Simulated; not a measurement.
An ideal cubic perovskite cell is held by its symmetry; such compounds can tilt or shift off centre at room temperature. The starting structures come from a database of crystals and need not be the phases stable at ambient conditions.

 Where the default PAW files enter, the runs use the earlier of the program's two default sets.

Consider the following.

```
CELL_PARAMETERS angstrom
      5.83901     0.00000     0.00000
      0.00000     5.83901     0.00000
      0.00000     0.00000     5.83901
ATOMIC_POSITIONS crystal
  Cs 0.00000 0.00000 0.00000
  Sn 0.50000 0.50000 0.50000
  Br 0.50000 0.00000 0.50000
  Br 0.00000 0.50000 0.50000
  Br 0.50000 0.50000 0.00000
```

Space group of this cell: Pm-3m, cubic perovskite. The cell is taken as given; by PBEsol its mean pressure is -0.8 GPa.

Calculation: PBEsol (plane waves, PAW).

The current runs along the normal of the first two printed vectors; no spin-orbit coupling. Scaled by the factor s: the length along the current (ions clamped). Meshes 6×6×6 and 6×6 across the current in all rows.

| s | mean pressure (GPa) | slowest mid-gap decay constant κ (1/Å) |
|---|---|---|
| 0.97 | -0.1 | 0.024 |
| 1.00 | -0.8 | 0.033 |
| 1.03 | -1.3 | ? |

Problem. Take the slope of the slowest mid-gap decay constant κ against ln s from the two given rows, extrapolate to s = 1.03, and say what the run there gives.

Solution. Slope = (0.024 − 0.033) / ln 0.97 = 0.295 1/Å. The line gives 0.033 + (0.295) × ln 1.03 = 0.042 1/Å. The run gives 0.039 1/Å, under the line: κ rises less from s = 1.00 to 1.03 than from 0.97 to 1.00.
